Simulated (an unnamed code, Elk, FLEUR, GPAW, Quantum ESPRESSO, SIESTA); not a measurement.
**Code comparison for V6FeNi (Pm-3, 8 atoms in the cell)**

Self-consistent single point, at a second geometry (lattice scaled by 0.98). First geometry:

```xyz
8
Lattice="4.6297 0.0000 0.0000 0.0000 4.6297 0.0000 0.0000 0.0000 4.6297" Properties=species:S:1:pos:R:3 pbc="T T T"
V      0.0000     2.3149     3.4626
V      0.0000     2.3149     1.1671
V      3.4626     0.0000     2.3149
V      1.1671     0.0000     2.3149
V      2.3149     3.4626     0.0000
V      2.3149     1.1671     0.0000
Fe     2.3149     2.3149     2.3149
Ni     0.0000     0.0000     0.0000
```

Shared settings, as the unnamed code writes them: kpoints.mp_grid.grid = 5 5 5; scf.occupations.method = fermi_dirac; scf.occupations.width = 0.1 eV. Potentials and cutoffs stand in the table.

| code | model | ΔF from the first geometry (meV/atom) | pressure (GPa) | largest force (eV/Å) | cutoff |
|---|---|---|---|---|---|
| SIESTA | GGA PBEsol, numerical atomic orbitals DZP, PseudoDojo PBEsol standard norm-conserving potentials (rewritten from UPF to PSML) | -14.2 | 4.69 | 0.000 | grid 300 Ry |
| FLEUR | PBEsol, all-electron FLAPW (FLEUR), scalar-relativistic valence | 20.6 | – | 0.011 | Kmax 4 1/bohr |
| unnamed code | PBEsol, PAW files made with PBE | 12.4 | 10.08 | 0.018 | 420 eV |
| GPAW | PBEsol, GPAW PAW datasets PBEsol (made by gpaw-setup) | 21.7 | 12.44 | 0.016 | 800 eV |
| Quantum ESPRESSO | PBEsol, GBRV 1.5 ultrasoft (PBESOL) pseudopotentials | 11.7 | 10.04 | 0.020 | 50 Ry |
| Elk | PBEsol, all-electron FP-LAPW, Elk's shipped species files, default APW+lo basis | 15.6 | – | – | rgkmax 7 |

A dash marks a value that a program does not give, or that is left out as unsure.

On the unnamed code's run: spin polarisation is off.

The spread over the programs that give each value: ΔF from the first geometry within 35.9 meV/atom; pressure within 7.75 GPa; largest force within 0.020 eV/Å.

SIESTA uses small atom-centred bases, whose incompleteness enters pressures, forces and empty levels differently from a plane-wave cutoff. FLEUR and Elk treat all electrons, but the usual bases taken here (sphere radii, linearisation, local orbitals, empty states) were not tested for convergence, so the values are no reference for the others. The unnamed code's pressure is given at a fixed set of plane waves, as the other plane-wave codes print theirs; with its correction for the finite basis it is 10.28 GPa. In the pressure, SIESTA (by 5.40) and GPAW (by 2.36) lie more than 1 GPa from the median of the plane-wave programs.

The starting cell comes from a database of computed structures (which also holds hypothetical and non-ambient phases and stackings), without a prior relaxation at this level. For this run, on top of that: lattice scaled by 0.98.

Keys are those of the unnamed code.
